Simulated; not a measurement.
Take ZnCu2GeS4 (space group I-4, No. 82; a = 5.267 Å, c = 10.485 Å) as the base.

Levels (PAW): PBEsol (420 eV, no SOC); PBEsol+SOC (420 eV, with spin-orbit coupling).

The geometry is relaxed with PBEsol.

| Quantity | Result |
|---|---|
| PBEsol electron mass | 0.11 mₑ along c, 0.12 mₑ across (at Γ) |
| PBEsol valence-band top at Γ | 0.00, -0.08, -0.08 eV |
| PBEsol hole mass | 0.13 mₑ along c, 0.80 mₑ across (at Γ) |
| PBEsol band gap | 0.60 eV |

Question: How does going to PBEsol+SOC change the electron mass, valence-band top at Γ, hole mass and band gap?

Answer: The electron mass stays 0.11 mₑ along c, 0.12 mₑ across (at Γ); the valence-band top at Γ (three highest Kramers pairs, from the VBM) changes from 0.00, -0.08, -0.08 eV to 0.00, -0.07, -0.09 eV; the hole mass changes from 0.13 mₑ along c, 0.80 mₑ across (at Γ) to 0.13 mₑ along c, 0.74 mₑ across (at Γ); the band gap stays 0.60 eV.

Single points use the geometry relaxed with PBEsol. The spin-orbit shifts are approximate. Effective masses come from finite differences of ±0.01 Å⁻¹. Stability against distortions was not tested. The runs without spin-orbit coupling are not spin-polarised.
